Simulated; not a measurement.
A structure of Bi2Te3 on InTe (the planes next to the gap being Te below and Te above; InTe a predicted or substrate-bound sheet, here free; layers strained to one cell) off equilibrium:

```xyz
9
Lattice="4.3124 0.0000 0.0000 -2.1562 3.7346 0.0000 0.0000 0.0000 34.0800" Properties=species:S:1:pos:R:3 pbc="T T T"
Te     2.1562     1.2449     9.0000
In     0.0000     2.4897    10.3800
In     0.0000     2.4897    13.2000
Te     2.1562     1.2449    14.5800
Te     0.0000     2.4897    17.6800
Bi     0.0000     0.0000    19.3800
Te     2.1562     1.2449    21.3800
Bi     0.0000     2.4897    23.3800
Te     0.0000     0.0000    25.0800
```

Method: PBE (plane waves to 420 eV, PAW). Scalar-relativistic, without spin–orbit coupling. Its k-point mesh 9×9×1, Fermi–Dirac width 0.01 eV. A dipole correction is on.

Q: What forces act on the atoms (eV/Å, in the order given)?

A: 
```
atom     Fx     Fy      Fz
----  -----  -----  ------
Te1   0.000  0.000  -0.225
In2   0.000  0.000   0.214
In3   0.000  0.000  -0.286
Te4   0.000  0.000   0.152
Te5   0.000  0.000  -0.449
Bi6   0.000  0.000   0.083
Te7   0.000  0.000  -0.003
Bi8   0.000  0.000  -0.007
Te9   0.000  0.000   0.522
```
